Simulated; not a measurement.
# MoP, point defects

Base system: a 16-atom supercell of MoP (space group P-6m2, No. 187; a = 3.2063 Å, c = 3.1738 Å) at its relaxed geometry.

One neutral defect a cell, atoms relaxed at fixed cell.

Calculations: unnamed code, PBEsol, PAW, cutoff 420 eV, no spin-orbit coupling.

| variant | pressure | largest displacement of a host atom from its site in the perfect cell |
|---|---|---|
| perfect supercell | 0.0 GPa | – |
| Sb on a P site | 11.0 GPa | 0.15 Å |
| H interstitial (started 1.93 Å from the nearest host atom) | … | – |
| Zr on a Mo site | 7.2 GPa | 0.08 Å |
| Pt on a Mo site | 2.9 GPa | 0.09 Å |
| Au on a P site, symmetric start | 8.4 GPa | 0.17 Å |

Q: The pressure of the H interstitial is withheld; estimate it.

A: 
- H interstitial (started 1.93 Å from the nearest host atom), pressure: 2.6 GPa

The cell is small, so the values are those of an ordered compound at a high defect concentration; dilute-limit values will differ. Defects with a symmetric start kept the site's symmetry and may sit on a saddle; the others started slightly shaken. The final runs are not spin-polarised. An odd electron count without spin: Mo8P8H.
